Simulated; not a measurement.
**Hypothetical zinc blende NaCl: response to strain**

Consider NaCl in the zinc blende structure (space group F-43m, No. 216; a = 6.177 Å; a hypothetical phase, not in the database extracts checked). Axes: x, y, z lie along the cube axes.

Strains are applied to the cell and any free atomic positions relax; under biaxial strain the out-of-plane vector relaxes too; under stress the whole cell relaxes.

Calculations: r2SCAN, spin-orbit coupling left out.

Notes on the quantities. energy relative to the base: free energy F.

| case | band gap | energy relative to the base | volume per atom | electron mass |
|---|---|---|---|---|
| base | 5.55 eV | 0 meV/atom | 29.45 Å³ | 0.48 mₑ (at Γ) |
| biaxial strain −2.53 %, plane normal [110], relaxed out of plane | 5.50 eV | +2.1 meV/atom | 28.94 Å³ | 0.48 mₑ (at Γ) |
| biaxial strain −3.28 %, plane normal [111], relaxed out of plane | 5.52 eV | +4.9 meV/atom | 28.52 Å³ | – |
| isotropic strain +4.42 % | 5.26 eV | +26 meV/atom | 33.54 Å³ | 0.51 mₑ (at Γ) |
| uniaxial strain ε_zz = +4.65 % | 5.42 eV | +3.9 meV/atom | 30.82 Å³ | 0.49 mₑ (at Γ) |
| tensor shear ε_xy = +3.43 % | 5.43 eV | +2.4 meV/atom | 29.42 Å³ | 0.48 mₑ (at Γ) |
| tensor shear ε_xy = −1.74 % | 5.50 eV | +0.6 meV/atom | 29.45 Å³ | 0.48 mₑ (at Γ) |
| uniaxial stress, 8 GPa tension along x | 3.90 eV | +200 meV/atom | 32.72 Å³ | 0.41 mₑ along x, 0.55 mₑ across (at Γ) |
| uniaxial stress, 1 GPa tension along x | 5.36 eV | +7.6 meV/atom | 29.54 Å³ | 0.48 mₑ (at Γ) |
| tensor shear ε_xz = +0.69 % | 5.53 eV | +0.1 meV/atom | 29.45 Å³ | 0.48 mₑ (at Γ) |

Masses are band curvatures over ±0.01 Å⁻¹ around the edge. Stability under load was not tested beyond the relaxation. Under uniaxial stress, 8 GPa tension along x the cell stretched very far along x and shrank across it, well beyond small strains, though each atom keeps its four nearest neighbours.
